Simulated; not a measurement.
**bcc Mo (1 1 0) on Si0.875Ge0.125, ordered (0 0 1) (film strained to the substrate, started from cuts of the bulks and a machine-learned relaxation; slabs Ge6Si30 and Mo45, which can lie off the formulas)**

A periodic stack without vacuum, bcc Mo (1 1 0) on Si0.875Ge0.125, ordered (0 0 1) (film strained to the substrate, started from cuts of the bulks and a machine-learned relaxation; slabs Ge6Si30 and Mo45, which can lie off the formulas): substrate slab Ge6Si30, film Mo45, surface cells [[-1, 1], [-1, -1]] and [[-4, -1], [-3, -3]], film strained by -5.3 and +0.5 %, outermost planes GeSi/GeSi and Mo/Mo as cut, which need not be the usual terminations and can put a slab off its formula.

The start was prepared with a machine-learned potential, and the result is one local minimum, with the in-plane cell held and forces under 0.04 eV/Å; the film can end far from its bulk form.

Method: PBE (plane waves to 420 eV, PAW). Spin–orbit coupling is left out; the runs are not spin-polarised; PBE gaps are too small against experiment. Its k-point mesh 4×4×1, Fermi–Dirac width 0.05 eV.

* **interface area**: 60.5 Å²
* **period**: 23.53 Å
* **heights between the nearest atoms of the two slabs at the two interfaces**: 1.93 and 1.74 Å
* **Mo–Si contacts across the interfaces within 1.22 times the sum of covalent radii**: 22, mean 2.71 Å
* **Ge–Mo contacts across the interfaces within 1.22 times the sum of covalent radii**: 14, mean 2.85 Å

```xyz
81
Lattice="7.7786 -0.0002 0.0240 -0.0001 7.7782 0.0981 0.0737 2.2549 23.5572" Properties=species:S:1:pos:R:3 pbc="T T T"
Ge     3.2063     4.2975     1.5290
Ge     0.6643     8.5639     1.5631
Si     3.2437     7.4689     1.4765
Si     0.6160     4.0062     1.3466
Ge     3.7956     4.0362     6.1766
Ge     0.0009     7.9042     6.2510
Si     3.8624     8.0437     6.2665
Si     0.0254     4.1068     6.1869
Si     3.7662     1.9392     2.1346
Si     0.0990     6.1660     2.2054
Si     5.3061     5.9336     1.3583
Si    -1.4446     2.3925     1.2609
Si     5.6727     2.1977     3.5185
Si     2.1585     6.1641     3.3685
Si     1.7380     2.1513     3.3425
Si     5.9616     6.0298     3.5998
Si     5.7987     7.9960     4.8855
Si     1.8804     4.1427     4.6846
Si     1.9677     8.0210     4.8608
Si     5.8338     4.0864     4.8969
Ge     3.8314     3.3681    11.6280
Ge    -0.0704     7.3216    11.5770
Si     3.9012     8.3413    11.6980
Si    -0.0238     4.6328    11.6205
Si     3.8291     2.1187     7.6597
Si     0.0063     5.9537     7.6883
Si     3.8545     6.0394     7.5089
Si    -0.0149     2.1311     7.4905
Si     5.8598     2.1402     8.9143
Si     2.0334     6.0013     8.9800
Si     1.8146     2.1001     8.9657
Si     5.7303     5.9595     8.9270
Si     5.7561     7.9103    10.2627
Si     1.8800     4.0507    10.3313
Si     1.9648     7.9118    10.4062
Si     5.8319     4.0488    10.3357
Mo     7.2112     8.6576    13.8603
Mo     4.6462     1.7461    13.7495
Mo     7.2372     6.0334    13.8282
Mo     4.6285     6.9140    13.7874
Mo     7.2413     3.4335    13.8389
Mo     2.0416     7.7613    13.6172
Mo     4.6786     4.3628    13.8536
Mo     2.0849     5.1597    13.7181
Mo     2.0121     2.5736    13.7362
Mo     5.9205     2.5635    16.0687
Mo     3.3347     3.4257    16.0017
Mo     5.9262     7.7505    16.0711
Mo     3.3291     8.6113    16.0398
Mo     5.9443     5.1601    16.0955
Mo     0.7476     1.6823    15.9563
Mo     3.3271     6.0294    15.9882
Mo     0.7591     6.8801    16.0122
Mo     0.7574     4.2841    16.0047
Mo     4.6184     4.2693    18.3095
Mo     2.0341     5.1276    18.3070
Mo     4.6257     1.6683    18.2740
Mo     2.0330     2.5293    18.2744
Mo     4.6196     6.8570    18.3406
Mo     7.2238     3.3883    18.3122
Mo     2.0385     7.7103    18.3273
Mo     7.2249     8.5776    18.3704
Mo     7.2220     5.9855    18.3331
Mo     3.3271     5.9362    20.6201
Mo     0.7311     6.8507    20.6152
Mo     3.3225     3.3607    20.5613
Mo     0.7365     4.2398    20.5610
Mo     3.3188     8.5412    20.6239
Mo     5.8907     5.0883    20.5945
Mo     0.7317     9.4209    20.6275
Mo     5.9147     2.5012    20.5780
Mo     5.9361     7.6913    20.6285
Mo     2.0400     7.6577    22.8652
Mo     7.2394     8.5155    23.1517
Mo     2.0079     5.0743    22.8396
Mo     7.1930     5.9214    22.8158
Mo     2.0198     2.4700    22.7635
Mo     4.6256     6.8070    22.8744
Mo     7.2035     3.3031    22.8159
Mo     4.5815     4.2034    23.0634
Mo     4.6127     9.4282    22.8695
```
